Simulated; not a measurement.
Start from SiC (space group P6_3mc, No. 186; a = 3.078 Å, c = 10.077 Å). Axes: x lies along a and z along c of the hexagonal cell.

All numbers come from r2SCAN (PAW; 500 eV plane waves; without spin-orbit coupling), earlier PAW set.

Strains are applied to the cell and any free atomic positions relax; under stress the whole cell relaxes.

One change was made to it. Results:

```json
[
 {"quantity": "electron mass (principal values)", "base": "0.28, 0.31, 0.54 mₑ (at M)", "after": "0.15, 0.75, 1.0 mₑ (at M)"},
 {"quantity": "band gap", "base": "2.60 eV", "after": "2.24 eV"},
 {"quantity": "valence-band top at Γ (three highest levels, from the VBM)", "base": "0.00, 0.00, -0.05 eV", "after": "0.00, -0.04, -0.24 eV"}
]
```

### Question
Which change produced these results?
A) uniaxial strain ε_xx = +3.33 %
B) isotropic strain +2.61 %
C) isotropic strain −0.52 %
D) isotropic strain +4.04 %
E) uniaxial stress, 8 GPa compression along x

### Answer
A, uniaxial strain ε_xx = +3.33 %. For comparison, the band gap in the other runs: uniaxial stress, 8 GPa compression along x gives 2.43 eV; isotropic strain −0.52 % gives 2.60 eV; isotropic strain +2.61 % gives 2.55 eV; isotropic strain +4.04 % gives 2.53 eV.

Masses are band curvatures over ±0.01 Å⁻¹ around the edge. Stability under load was not tested beyond the relaxation.
